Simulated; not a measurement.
A set of related cells and their work function (top / bottom face where they differ).

Cell A: a slab of Mo (bcc, Im-3m) cut along (110), 33 atoms, oblique cell of 6.32 × 5.48 Å (28.3 Å²), symmetry Cm within 0.02 Å, 16.6 Å thick under 17 Å of vacuum, in-plane vectors held at the crystal's; planes from bottom to top: Mo4 × 8 | N; added, foreign or displaced atoms, above the top plane: N bound to 3 Mo at 1.95–2.14 Å; spin state with PBE: run without spin, k-point mesh 7×8×1.
```
Mo32N
1.0
    6.32217     0.00000     0.00000
    3.16109     4.47045     0.00000
    0.00000     0.00000    33.14367
Mo N
32 1
Cartesian
  6.32219   2.26414   8.10069
  3.16109   2.26469   8.10045
  4.74161   0.02959   8.09144
  1.58056   0.03058   8.09046
 -0.00023   0.02938  10.23119
  3.16132   0.02969  10.23112
  1.58044   2.26417  10.22367
  4.74163   2.26575  10.22287
  6.32216   2.26476  12.48027
  3.16109   2.26460  12.48066
  4.74158   0.03025  12.46828
  1.58040   0.02939  12.47159
  0.00018   0.02964  14.71844
  3.16110   0.02960  14.71840
  1.58055   2.26930  14.70477
  4.74151   2.26187  14.70652
  6.32280   2.26386  16.95718
  3.16050   2.26398  16.95638
  4.74162   0.02924  16.95082
  1.58055   0.03140  16.93290
 -0.00643   0.02746  19.19248
  3.16786   0.02733  19.19243
  1.58060   2.25058  19.17407
  4.74184   2.27895  19.17468
  6.31967   2.26507  21.45889
  3.16386   2.26600  21.45930
  4.74189   0.04775  21.37297
  1.58041   0.03009  21.42154
  0.00482   0.01942  23.65939
  3.15792   0.01637  23.65910
  1.57881   2.37852  23.54053
  4.74017   2.19910  23.62543
  1.58122  -0.43012  24.71999
```

Cell B: a slab of Mo (bcc, Im-3m) cut along (110), 9 atoms, oblique cell of 3.16 × 2.74 Å (7.1 Å²), symmetry Cm within 0.02 Å, 16.7 Å thick under 16 Å of vacuum, in-plane vectors held at the crystal's; planes from bottom to top: Mo × 8 | N; added, foreign or displaced atoms, above the top plane: N bound to 3 Mo at 1.95–2.00 Å; spin state with PBE: run without spin, k-point mesh 18×21×1.
```xyz
9
Lattice="3.1611 0.0000 0.0000 1.5805 2.2352 0.0000 0.0000 0.0000 33.1437" Properties=species:S:1:pos:R:3 pbc="T T T"
Mo     1.5806     0.0360     8.1132
Mo     0.0000     0.0357    10.2442
Mo     1.5806     0.0354    12.4926
Mo     0.0000     0.0357    14.7296
Mo     1.5806     0.0355    16.9675
Mo     0.0000     0.0355    19.1912
Mo     1.5806     0.0205    21.4303
Mo     0.0000    -0.0952    23.7742
N      1.5804     0.4198    24.7871
```

Plane-wave PAW calculations with the program, its default PAW set, cutoff 420 eV, 500 eV for r2SCAN. The structures are at rest with PBE, within the held lattices; other levels are single points on them. Neutral cells; Fermi-Dirac smearing of at most 0.10 eV in the solids, energies taken to zero width. The lattices are those relaxed with PBE, so at other levels the solids can be strained, which adds to the spread. Larger cells are relaxed from a start prepared with the learned potential CHGNet, on a coarser mesh till forces fall under 0.03 eV/Å, which some starts already meet. No structure search was made; lower ones may exist. The d electrons get no Hubbard U. No correction for cell size. The runs are scalar-relativistic, without spin-orbit coupling. A dispersion term ran beside these levels; it doesn't touch the electrons. Vacuum level less Fermi level; the slabs are metallic.

What does PBE give for the work function (top / bottom face where they differ) of each cell (eV)?


```
cell          PBE
----  -----------
A     4.91 / 4.55
B     6.36 / 4.54
```

With PBE the top face's value of B exceeds that of A by 1.45 eV.

How do the other levels compare?


```json
[
 {"system": "A", "r2SCAN": "4.95 / 4.59"},
 {"system": "B", "r2SCAN": "6.55 / 4.57"}
]
```

With r2SCAN the top face's value of B exceeds that of A by 1.6 eV.
